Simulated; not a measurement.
Take Re in the hcp (Mg type) structure (space group P6_3/mmc, No. 194; relaxed with 0.1 eV smearing) as the base.

```yaml
crystal:
  lattice:
    - [2.77642, 0.00000, 0.00000]
    - [-1.38821, 2.40445, 0.00000]
    - [0.00000, 0.00000, 4.48093]
  atoms:
    - { symbol: Re, position: [0.66667, 0.33333, 0.75000] }
    - { symbol: Re, position: [0.33333, 0.66667, 0.25000] }
```

Cartesian axes are those of the cell as printed.

Method: PBE, PAW, 420 eV (spin-orbit coupling left out).

Strains are applied to the cell and any free atomic positions relax.

One change was made to it. Results:

The pressure (mean of the normal stresses, compression positive) goes from zero to 9.9 GPa; the energy rises by 19 meV/atom.

Question: Which of these changes matches the shifts?
(A) uniaxial strain ε_xx = −0.50 %
(B) uniaxial strain ε_xx = −2.50 %
(C) uniaxial strain ε_xx = −2.00 %
(D) uniaxial strain ε_xx = −3.00 %
(E) uniaxial strain ε_xx = −1.00 %

Answer: B, uniaxial strain ε_xx = −2.50 %. For comparison, the energy relative to the base in the other runs: uniaxial strain ε_xx = −2.00 % gives +12 meV/atom; uniaxial strain ε_xx = −0.50 % gives +0.7 meV/atom; uniaxial strain ε_xx = −1.00 % gives +2.9 meV/atom; uniaxial strain ε_xx = −3.00 % gives +28 meV/atom.

Whether these cells are dynamically stable was not tested. All final runs are without spin polarisation.
